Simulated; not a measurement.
ZrS2 on CaF2-ML (ZrS2 octahedral (1T); facing S atop F, held by symmetry; CaF2-ML a predicted or substrate-bound sheet, here free; layers strained to one cell), space group P3m1.

```xyz
6
Lattice="3.5918 0.0000 0.0000 -1.7959 3.1106 0.0000 0.0000 0.0000 25.9000" Properties=species:S:1:pos:R:3 pbc="T T T"
F      1.7959     1.0369     8.9352
Ca     0.0000     0.0000     9.8986
F      0.0000     2.0737    10.8492
S      0.0000     2.0737    14.0228
Zr     1.7959     1.0369    15.5045
S      0.0000     0.0000    16.9897
```

These are PBE+D3(BJ) (plane waves to 420 eV, PAW) values and carry that method's errors. Scalar-relativistic, without spin–orbit coupling; PBE gaps are too small against experiment. Its k-point mesh 9×9×1, Fermi–Dirac width 0.01 eV. A dipole correction is on.

**Question.** List the levels next to the gap at Γ of this 1×1 cell's zone, from the top of the valence band (the table ends after a fixed count of bands, which can cut a degenerate set).

**Answer.** 
| band | E − E_v (eV) |
|---|---|
| v3 | -1.001 |
| v2 | 0.000 |
| v1 | 0.000 |
| c1 | 1.664 |
| c2 | 1.664 |
| c3 | 2.433 |
